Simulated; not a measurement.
```
CELL_PARAMETERS angstrom
      2.82876     1.63318     2.31643
     -2.82876     1.63318     2.31643
      0.00000    -3.26637     2.31643
ATOMIC_POSITIONS crystal
  K  0.00182 0.00182 0.00182
  Nb 0.51248 0.51248 0.51248
  O  0.98567 0.48709 0.48709
  O  0.48709 0.48709 0.98567
  O  0.48709 0.98567 0.48709
```

Relaxed-ion tensors in this frame from PBEsol. Proper piezoelectric stress tensor e (C/m²):

```
 0.00   0.00   0.00   0.00   6.06   3.72
 3.72  -3.72   0.00   6.06   0.00   0.00
 2.58   2.58   3.39   0.00   0.00   0.00
```

Stiffness C (GPa):

```
  238   95.4   72.3  -31.0    0.0    0.0
 95.4    238   72.3   31.0    0.0    0.0
 72.3   72.3    236    0.0    0.0    0.0
-31.0   31.0    0.0   34.8    0.0    0.0
  0.0    0.0    0.0    0.0   34.8  -31.0
  0.0    0.0    0.0    0.0  -31.0   71.1
```

The cell was generated from a structure type, relaxed within its symmetry, and need not be the phase found at ambient conditions. K is the large-site (A) cation and Nb the one bonded closest to the anions (B).

Problem. Obtain the piezoelectric strain tensor d.

Solution. d = e S with S = C⁻¹, in pC/N:

```
 0.0   0.0   0.0   0.0   361   210
 104  -104   0.0   360   0.0   0.0
 5.3   5.3  11.1   0.0   0.0   0.0
```
Away from Γ the polar cell without biaxial strain shows no imaginary mode on a 2×2×2 mesh.
